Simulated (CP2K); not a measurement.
Worked example: zone-centre phonon calculation of Ca (Fm-3m, 1 atom in the cell) in CP2K.

Method: PBE, GPW, DZVP-MOLOPT-SR-GTH basis, GTH-PBE potentials (GTH_POTENTIALS) run with CP2K.

```yaml
crystal:
  lattice:
    - [4.03450, 0.00000, 0.00000]
    - [2.01725, 3.49398, 0.00000]
    - [2.01725, 1.16466, 3.29415]
  atoms:
    - { symbol: Ca, position: [0.00000, 0.00000, 0.00000] }
```

Reference input (self-consistent single point, DFT PBE, GPW, DZVP-MOLOPT-SR-GTH basis, GTH-PBE potentials (GTH_POTENTIALS)): CUTOFF = 500 Ry; REL_CUTOFF = 50 Ry; SMEAR/METHOD = GAUSSIAN; SIGMA = 0.272 eV; KPOINTS/SCHEME = MONKHORST-PACK 10 10 10; GAMMA_CENTERED = T; XC_FUNCTIONAL = PBE; Ca/BASIS_SET = DZVP-MOLOPT-SR-GTH-q10; Ca/POTENTIAL = GTH-PBE-q10; METHOD = GPW; EPS_DEFAULT = 1e-11; NGRIDS = 5. This run's input differs from it in these lines:

```diff
@@ -2,3 +2,3 @@
   PROJECT scf
-  RUN_TYPE ENERGY_FORCE
+  RUN_TYPE VIBRATIONAL_ANALYSIS
   PRINT_LEVEL LOW
@@ -7,3 +7,2 @@
   METHOD Quickstep
-  STRESS_TENSOR ANALYTICAL
   &DFT
@@ -14,2 +13,3 @@
       EPS_DEFAULT 1E-11
+      EXTRAPOLATION USE_GUESS
     &END QS
@@ -22,3 +22,3 @@
       SCF_GUESS ATOMIC
-      EPS_SCF 1E-6
+      EPS_SCF 1E-8
       MAX_SCF 100
@@ -48,12 +48,2 @@
     &PRINT
-      &MO
-        EIGENVALUES T
-        OCCUPATION_NUMBERS T
-        NDIGITS 8
-        FILENAME mo
-        &EACH
-          QS_SCF 0
-        &END EACH
-        ADD_LAST NUMERIC
-      &END MO
       &MULLIKEN OFF
@@ -81,6 +71,13 @@
     &END FORCES
-    &STRESS_TENSOR ON
-    &END STRESS_TENSOR
   &END PRINT
 &END FORCE_EVAL
+&VIBRATIONAL_ANALYSIS
+  DX 0.01
+  FULLY_PERIODIC T
+  NPROC_REP 1
+  &PRINT
+    &PROGRAM_RUN_INFO ON
+    &END PROGRAM_RUN_INFO
+  &END PRINT
+&END VIBRATIONAL_ANALYSIS
```

Output (repeated stretches shortened):

```
 GLOBAL| Method name                                                        CP2K
 GLOBAL| Project name                                                        scf
 GLOBAL| Run type                                           VIBRATIONAL_ANALYSIS

 TOTAL NUMBERS AND MAXIMUM NUMBERS

  Total number of            - Atomic kinds:                                   1
   [... lines left out ...]
 VIB|                                     Total energy:         -36.723089890271
 VIB|    ATOM                            X                Y                Z
 VIB|      Ca                      0.000001527     -0.000000002     -0.000000001
 VIB| REPLICA Nr.    1- Energy and Forces for particle:    1  coordinate: Y - DY
 VIB|                                     Total energy:         -36.723089890262
 VIB|    ATOM                            X                Y                Z
 VIB|      Ca                     -0.000000002      0.000001529      0.000000001
 VIB| REPLICA Nr.    1- Energy and Forces for particle:    1  coordinate: Z - DZ
 VIB|                                     Total energy:         -36.723089890262
 VIB|    ATOM                            X                Y                Z
 VIB|      Ca                     -0.000000001     -0.000000001      0.000001528
 VIB|
  Minimum Structure - Energy and Forces:
 VIB|                                     Total energy:         -36.723089885448
 VIB|    ATOM                            X                Y                Z
 VIB|      Ca                     -0.000000000     -0.000000000      0.000000000

 VIB| Hessian (before multiplying by 1E6/(sqrt(mass_i)*sqrt(mass_j)))

                   1             2             3
     1 Ca   1.526755E-04 -1.808755E-07 -1.281714E-07
     2 Ca  -1.793279E-07  1.528893E-04 -7.400092E-08
     3 Ca  -1.268028E-07  8.218163E-08  1.528338E-04

 VIB| Hessian in cartesian coordinates (mass weighted)

                   1             2             3
     1 Ca   2.089792E-03 -2.475789E-06 -1.754386E-06
     2 Ca  -2.454606E-06  2.092719E-03 -1.012910E-06
     3 Ca  -1.735653E-06  1.124886E-06  2.091960E-03

 VIB| Cartesian Low frequencies ---
 VIB|  2.0874666E-03  2.0928733E-03  2.0941318E-03

 VIB| Eigenvectors before removal of rotations and translations

                   1             2             3
     1 Ca   7.915027E-01 -3.606848E-01 -4.933863E-01
     2 Ca   4.523378E-01 -1.971573E-01  8.697813E-01
     3 Ca   4.109916E-01  9.116115E-01 -7.100840E-03
 VIB| No further vibrational info. Detected a single atom
```

CP2K lists no vibrational frequencies because the cell holds a single atom: its three zone-centre modes are rigid translations of the whole crystal, with zero frequency. The Hessian should therefore vanish, and the small non-zero values printed are numerical noise, not a restoring force. 

The starting cell comes from a database of computed structures (which also holds hypothetical and non-ambient phases and stackings), without a prior relaxation at this level. Its lattice was rescaled by a random factor within 2.5 % of one. Values carry the incompleteness of an atom-centred basis.

Cost on one core of a shared machine: roughly 8 min.
